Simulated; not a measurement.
## Hypothetical P6_3/mmc SnSe2, pressure series

Consider SnSe$_{2}$ in the 2H-MoS2 type structure (space group P6_3/mmc, No. 194; a = 3.833 Å, c = 11.505 Å; a hypothetical phase, not in the database extracts checked; layered, stacked along the Cartesian z axis).

Cell and atoms are relaxed at each pressure.

Level of theory: PBE-D3(BJ), no spin-orbit coupling, earlier PAW set.

| P (GPa) | V (Å³/atom) |
|---|---|
| -1.00 | 24.880 |
| 0.29 | 24.270 |
| 0.70 | 24.098 |
| 1.50 | 23.778 |
| 3.00 | 23.238 |
| 5.00 | 22.614 |
| 7.50 | 21.943 |
| 10.01 | 21.363 |

Q: Fit a third-order Birch–Murnaghan equation of state.

A: Least squares on P(V) = (3B₀/2)[(V₀/V)^(7/3) − (V₀/V)^(5/3)]·[1 + (3/4)(B₀′ − 4)((V₀/V)^(2/3) − 1)] gives V₀ = 24.40 Å³/atom, B₀ = 55 GPa and B₀′ = 4.8.

Load acts through the strain it causes; cell and atoms are relaxed under it. No phonon test of stability was made. Competing high-pressure phases were not computed. All final runs are without spin polarisation.
